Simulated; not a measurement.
A computed series for BaLiF3: alloy series

Base system: BaLiF3 in the cubic perovskite structure (space group Pm-3m, No. 221; a cell from a computed database, its experimental status unchecked).

```
CELL_PARAMETERS angstrom
      3.95847     0.00000     0.00000
      0.00000     3.95847     0.00000
      0.00000     0.00000     3.95847
ATOMIC_POSITIONS crystal
  Ba 0.00000 0.00000 0.00000
  Li 0.50000 0.50000 0.50000
  F  0.00000 0.50000 0.50000
  F  0.50000 0.00000 0.50000
  F  0.50000 0.50000 0.00000
```

The other end (x = 1) is BaLiBr₃ in the cubic perovskite structure (space group Pm-3m, No. 221; a hypothetical phase, not in the database extracts checked): 26.36 Å³/atom, gap 3.35 eV; this end may not be an ambient phase.

Br replaces a fraction x of F; each row is one arrangement (x, atoms in the cell, starting space group or random), fully relaxed.

Computed with PBEsol/PAW, no SOC.

Notes on the quantities. bowing parameter b of this ordering: Eg = [1−x] Eg[0] + x Eg[1] − b x [1−x]; gap character: in this cell's own zone, which can be folded; mixing energy: against an end that may be hypothetical.

```tsv
change	bowing parameter b of this ordering	gap character	mixing energy
base	–	direct at Γ	–
x(Br) = 0.167, 10 atoms, Pmmm	16.8 eV	(withheld)	(withheld)
x(Br) = 0.5, 10 atoms, R-3m	9.3 eV	direct at Γ	+193 meV/atom
x(Br) = 0.5, 10 atoms, Cmmm	9.5 eV	indirect, Z → Γ	+57 meV/atom
x(Br) = 0.667, 10 atoms, Pmma	9.0 eV	direct at Γ	+97 meV/atom
x(Br) = 0.833, 10 atoms, P4/mmm	6.0 eV	indirect, A → Γ	+112 meV/atom
```

Q: Complete the table.

A: 
- x(Br) = 0.167, 10 atoms, Pmmm, gap character: indirect, S → Γ
- x(Br) = 0.167, 10 atoms, Pmmm, mixing energy: +173 meV/atom

Each cell is one ordered arrangement of few atoms, which overstates ordering effects compared with a random alloy. No phonon test of stability was made. Many cubic perovskites are stable only at high temperature; tilts and polar distortions were not tested. Under x(Br) = 0.5, 10 atoms, Cmmm the cell changed shape so far that it is another structure. Labels are those of the standard path for the cell's own space group.
